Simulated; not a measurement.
Start of a relaxation of germanene on germanene (of the two facing atoms, Ge3 lies over a hollow of the lower sheet and Ge2 right under the outer atom Ge4; germanene a predicted or substrate-bound sheet, here free):

```
CELL_PARAMETERS angstrom
      4.02076     0.00000     0.00000
     -2.01038     3.48208     0.00000
      0.00000     0.00000    22.71000
ATOMIC_POSITIONS crystal
  Ge 0.33333 0.66667 0.39630
  Ge 0.66667 0.33333 0.42624
  Ge 0.00000 0.00000 0.57376
  Ge 0.66667 0.33333 0.60370
```

The numbers are results of PBE (plane waves to 420 eV, PAW), not measurements. Scalar-relativistic, without spin–orbit coupling. Its k-point mesh 12×12×1, Fermi–Dirac width 0.05 eV. A dipole correction is on.

No dispersion term is included. Held fixed: the whole cell; free forces relaxed under 0.012 eV/Å.

**Question.** What does it relax into, and how much energy is released?

**Answer.** The energy falls by 0.126 eV, and the end has space group P3m1, which the start had and the run cannot lower; the largest move of an atom within the cell is 0.555 Å (Ge2).

```
CELL_PARAMETERS angstrom
      4.02076     0.00000     0.00000
     -2.01038     3.48208     0.00000
      0.00000     0.00000    22.71000
ATOMIC_POSITIONS crystal
  Ge 0.33333 0.66667 0.41158
  Ge 0.66667 0.33333 0.45070
  Ge 0.00000 0.00000 0.55011
  Ge 0.66667 0.33333 0.58761
```
